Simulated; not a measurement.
Starting geometry of a relaxation of a model of amorphous Si24O53Nb2, as a machine-learned potential (CHGNet) left it. It is a model cell: composition and starting density were chosen by hand, and all elements were melted together.

```xyz
79
Lattice="10.5750 0.0000 0.0000 0.0000 10.5750 0.0000 0.0000 0.0000 10.5750" Properties=species:S:1:pos:R:3 pbc="T T T"
Si     9.2004     1.4938     1.9995
Si     5.0256     4.6191     2.4826
Si     6.7655     0.8361     6.9176
Si     9.6597     4.3740     3.3439
Si     9.1530     7.4184    10.0331
Si     0.1530     6.9293     2.0886
Si     6.8838     5.5739     3.5278
Si     2.9958     2.8759     1.9424
Si     1.3779     0.7091     3.0346
Si     1.9471     9.3394     5.2067
Si     6.7544     5.4889     9.5732
Si     5.2994     7.8719     0.0201
Si     3.3417     7.1672     1.9538
Si     9.5971     8.2448     4.6684
Si     7.1382     3.4471     8.4204
Si     2.2287     4.6617     6.9933
Si     5.8701     8.2741     2.9369
Si     9.2014     9.9876     8.4977
Si     1.8724     3.0959     9.6643
Si     9.6018     2.1552     9.6385
Si     4.9296     9.3013     8.1290
Si     1.4654     3.2378     4.5348
Si     7.5060    10.5512     4.1034
Si     3.3426     7.3471     6.7172
O     10.1226     0.7466     8.9314
O      2.2014     1.5897     9.1947
O      1.7474     7.2190     2.2485
O      8.6999     8.9633     9.6749
O      0.5817     8.3911     5.2364
O      7.1228     0.9859     5.3311
O      0.7967     5.4505     6.8379
O      5.5272    10.3837     7.0820
O      1.0660     1.6806     4.3131
O      7.9660     6.3388    10.2630
O      5.4544     6.3915     9.8922
O      9.1629     7.1752     5.8320
O      2.3729     4.1452     8.5263
O      3.4115     5.7233     6.5949
O      6.5133     5.1402     1.9454
O      2.3228     3.6730     3.2137
O      1.8578    10.3875     6.4189
O      6.3732     2.3190     7.5240
O      6.8129     7.1850     3.7307
O      9.3665     2.9814     2.5949
O     10.2035     9.2094     7.5032
O      6.1975     9.6969     3.6442
O      4.6115     3.0967     2.0956
O      6.2374     8.2018     1.3336
O      7.9648     0.1301     7.7464
O     10.2032     7.4298     0.6606
O     10.5614     0.5894     2.1798
O      2.5576     1.3104     2.0740
O      9.9316     6.7546     8.7499
O      8.6628     2.9042     8.5635
O      7.0674     5.0521     7.9598
O      3.8312     5.6063     1.9828
O      1.9777     7.7153     7.5817
O      6.5745     3.8582     9.9459
O      2.5644     3.4750     0.5013
O      5.7406     9.0160     9.5139
O      0.2562     3.1639     9.9299
O      3.7262     7.8491     0.5079
O     10.3701     5.3495     2.2517
O      3.1400     8.2298     5.3538
O      8.2990     4.9766     3.9983
O      8.7217     9.5982     4.6467
O      9.8022     7.7269     3.1603
O      5.4976     4.8288     4.0801
O      1.0943     9.3945     9.7490
O      4.2759     7.9520     3.0522
O      7.9747     0.7840     2.7788
O      0.1007     4.1201     4.5860
O      1.9359     9.9085     3.6750
O      8.8382     1.6632     0.4171
O      3.5311     9.9127     8.6210
O      2.2786     3.4255     5.9287
O      4.7239     7.8580     7.3951
Nb     0.1083     7.2239     7.1226
Nb     1.7235    10.4213     8.4828
```

Method: PBE, scalar-relativistic without spin-orbit coupling (plane waves to 420 eV, PAW). Sampling: the zone centre alone; Fermi-Dirac width 0.02 eV; no spin polarisation. The cell may change its volume, not its shape.

Cut-offs for bonds: Si-Si 2.60 Å, Si-O 1.90 Å, Si-Nb 2.78 Å, O-O 1.58 Å, O-Nb 2.53 Å, Nb-Nb 3.12 Å. Two cations that share two anions don't count as bonded, nor two that share one unless they lie closer than Si-Si 2.38 Å, Si-Nb 2.71 Å, Nb-Nb 3.04 Å.

Question: What does the relaxation do?

Answer: The energy falls by 9 meV/atom in 15 steps, and the largest force component goes from 0.81 to 0.015 eV/Å. The calculation finished and met its thresholds. The volume changes by +6.1 %, to 1254.5 Å³ (the energy change holds a step of up to some meV/atom where a fresh plane-wave basis is taken at the new cell). Stress components of up to 1.1 GPa stay. Mean coordination at one set of cut-offs (metal atoms count anions alone where O, N, F or Cl are present): Si 4.00 to 4.00, O 2.02 to 2.02, Nb 5.50 to 5.50. A later run seeded with moments lost them.

Question: Which 12 atoms move most, and how (Å, apart from the cell's own change and a common shift)?

Answer: 
```json
[
 {"atom": "O76", "dx": "-0.01", "dy": "0.29", "dz": "-0.15"},
 {"atom": "O26", "dx": "-0.17", "dy": "-0.04", "dz": "-0.26"},
 {"atom": "O54", "dx": "-0.03", "dy": "-0.12", "dz": "0.25"},
 {"atom": "O37", "dx": "-0.23", "dy": "-0.06", "dz": "-0.09"},
 {"atom": "O51", "dx": "0.01", "dy": "0.05", "dz": "0.24"},
 {"atom": "O59", "dx": "0.03", "dy": "-0.18", "dz": "-0.16"},
 {"atom": "O40", "dx": "-0.15", "dy": "0.06", "dz": "-0.18"},
 {"atom": "O30", "dx": "-0.04", "dy": "-0.22", "dz": "0.08"},
 {"atom": "O38", "dx": "-0.07", "dy": "0.11", "dz": "0.19"},
 {"atom": "O71", "dx": "0.06", "dy": "0.10", "dz": "0.20"},
 {"atom": "O65", "dx": "0.01", "dy": "0.06", "dz": "-0.21"},
 {"atom": "Si20", "dx": "-0.01", "dy": "-0.13", "dz": "0.18"}
]
```
